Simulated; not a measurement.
A 63-atom cell of F vacancy in rock-salt LiF, charge +1, off equilibrium (a step of a relaxation). Level of theory: PBE, PAW (plane waves to 420 eV). 2×2×2 shifted k-points, no spin polarisation. The relaxation began from host sites, with small random moves.

```
63
Lattice="8.136 0.000 0.000 0.000 8.136 0.000 0.000 0.000 8.136" Properties=species:S:1:pos:R:3 pbc="T T T"
Li     0.007    -0.022    -0.150
Li     0.057     2.175     2.052
Li     2.174    -0.029     2.015
Li     2.046     2.043     0.030
F      0.003     2.046     0.051
F      2.002     0.027     0.033
F      1.978     2.011     2.040
Li     0.008    -0.009     4.189
Li    -0.003     2.033     6.096
Li     2.043    -0.002     6.105
Li     2.055     2.094     4.056
F      0.001     0.003     6.107
F     -0.014     2.026     4.013
F      2.007    -0.043     4.029
F      2.025     2.029     6.090
Li     0.010     4.064    -0.007
Li     0.035     5.952     2.039
Li     2.043     4.082     2.034
Li     2.059     6.026    -0.011
F      0.002     4.068     2.031
F     -0.004     6.089     0.015
F      2.036     4.060     0.003
F      2.031     6.109     2.014
Li    -0.010     4.070     4.074
Li     0.004     6.098     6.074
Li     2.037     4.064     6.109
Li     2.087     6.093     4.083
F      0.007     4.061     6.102
F      0.006     6.106     4.058
F      2.034     4.074     4.056
F      2.036     6.101     6.113
Li     4.068    -0.007    -0.006
Li     4.090     2.045     2.035
Li     5.975     0.026     2.052
Li     6.092     2.091     0.008
F      4.069    -0.006     2.035
F      4.069     2.031     0.014
F      6.167    -0.012     0.038
F      6.116     2.025     2.064
Li     4.055     0.000     4.066
Li     4.073     2.035     6.098
Li     6.103     0.012     6.091
Li     6.089     2.005     4.033
F      4.074    -0.003     6.108
F      4.077     2.028     4.060
F      6.125     0.015     4.057
F      6.111     2.025     6.099
Li     4.072     4.068    -0.009
Li     4.076     6.092     2.032
Li     6.097     4.087     2.042
Li     6.128     6.061    -0.015
F      4.069     4.065     2.031
F      4.075     6.105     0.002
F      6.105     4.072     0.007
F      6.114     6.096     2.049
Li     4.080     4.064     4.080
Li     4.075     6.095     6.113
Li     6.106     4.065     6.104
Li     6.051     6.110     4.094
F      4.062     4.066     6.105
F      4.065     6.104     4.065
F      6.105     4.058     4.064
F      6.105     6.103     6.104
```

### Question
Which atoms (counted from 1) feel the largest forces, and how much energy is released from this step to the end of the relaxation?

### Answer

```
atom     Fx    Fy     Fz  size (eV/Å)
----  -----  ----  -----  -----------
Li8    0.03  0.02   0.55         0.55
Li2   -0.18  0.51  -0.07         0.54
```
From this step on, relaxation lowers the energy by 0.27 eV.
